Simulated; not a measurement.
**How the smallest direct gap on the k points sampled of WSe₂ (P-6m2, No. 187, 9 atoms in the cell; start mp-1025572; a measured phase of this formula has another space group) moves with the method**

No measured value is used here. The LDA, PBEsol and r²SCAN cells have a wide vacuum after every third layer, so these rows are for three-layer slabs and their volumes are not those of the bulk. The other rows are for closely stacked layers throughout, so differences between the two groups mix method and structure.

```tsv
level (code)	value (eV)	cell (Å³/atom)
LDA	(withheld)	28.97
PBEsol	1.63	30.04
PBEsol+SOC	1.32	20.47
r²SCAN	(withheld)	31.51
r²SCAN+SOC	1.45	20.47
r²SCAN+rVV10	1.63	21.30
```

Complete the blanks.


- LDA, value (eV): 1.66
- r²SCAN, value (eV): 1.60

At these levels the smallest gap is indirect and lower: LDA 1.07, PBEsol 1.23, PBEsol+SOC 0.82, r²SCAN 1.51, r²SCAN+SOC 0.97, r²SCAN+rVV10 1.21 eV. Computed values are for a static lattice. Spin–orbit coupling is included only where a level's name says +SOC; with heavier elements it mostly lowers gaps and can invert bands. The crystal itself was run without spin with LDA, PBEsol, r²SCAN, r²SCAN+rVV10; a magnetic state was not tried in these runs. Values are at the level's own relaxed cell; PBEsol+SOC at the PBE-D3(BJ) cell; r²SCAN+SOC at the PBE-D3(BJ) cell. Cutoffs differ between the levels. The program's density-functional and Hartree–Fock values are scalar-relativistic unless marked +SOC, with PAW data made under PBE.

A start named mp-… is a Materials Project structure, which need not be a measured phase.
